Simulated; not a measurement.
The reference is AlN in the zinc blende structure (space group F-43m, No. 216; a = 4.4032 Å). Axes: x, y, z lie along the cube axes.

Structures relaxed with PBE (PAW; 420 eV plane waves; scalar-relativistic without spin-orbit coupling).

Base:

Simulated powder pattern, Cu Kα, λ = 1.54184 Å (kinematic, ideal powder, no thermal factors, no anomalous dispersion; the 14 strongest lines at most, above 2 %, up to 2θ = 90°):

| 2θ (°) | I/Imax (%) | hkl |
|---|---|---|
| 35.31 | 100 | (111) |
| 40.99 | 11 | (200) |
| 59.37 | 50 | (220) |
| 71.00 | 33 | (311) |
| 74.67 | 3.5 | (222) |
| 88.91 | 7.3 | (400) |

After one change:

Simulated powder pattern, Cu Kα, λ = 1.54184 Å (kinematic, ideal powder, no thermal factors, no anomalous dispersion; the 14 strongest lines at most, above 2 %, up to 2θ = 90°):

```json
[
 {"2θ (°)": "35.56", "I/Imax (%)": "100"},
 {"2θ (°)": "40.10", "I/Imax (%)": "7.8"},
 {"2θ (°)": "43.58", "I/Imax (%)": "3.2"},
 {"2θ (°)": "58.00", "I/Imax (%)": "18"},
 {"2θ (°)": "60.71", "I/Imax (%)": "31"},
 {"2θ (°)": "69.92", "I/Imax (%)": "24"},
 {"2θ (°)": "74.79", "I/Imax (%)": "9.7"},
 {"2θ (°)": "75.27", "I/Imax (%)": "3.5"},
 {"2θ (°)": "86.58", "I/Imax (%)": "5.3"}
]
```

Q: Name the change that was made.
(A) biaxial strain +2.35 %, plane normal [111], relaxed out of plane
(B) uniaxial strain ε_yy = +1.31 %
(C) uniaxial stress, 8 GPa compression along z
(D) tensor shear ε_xy = −2.45 %

A: C, uniaxial stress, 8 GPa compression along z. Its volume per atom is 10.50 Å³ against 10.67 Å³, and its space group is I-4m2 (No. 119).

Stability under load was not tested beyond the relaxation. This is not the structure that AlN has at room temperature and ambient pressure.
